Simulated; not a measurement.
Start from YRu₃Si₂ (space group P6/mmm, No. 191; a = 5.4923 Å, c = 3.6102 Å; a cell from a computed database, its experimental status unchecked).

Method: PBEsol (PAW, no spin-orbit coupling).

Base values:

```
Property    Value
--------  -------
Pressure  0.0 GPa
```

It is then changed as follows: every lattice vector is shortened by 3.52 %, atoms relaxed at fixed cell.

Q: What does the calculation give for the pressure and energy relative to the base after the change?

A: The pressure (mean of the normal stresses, compression positive) goes from zero to 27.4 GPa; the energy increases by 124 meV/atom.

The cells carry an imposed strain or load. No phonon test of stability was made. The final runs are not spin-polarised. An odd electron count without spin: YRu3Si2.
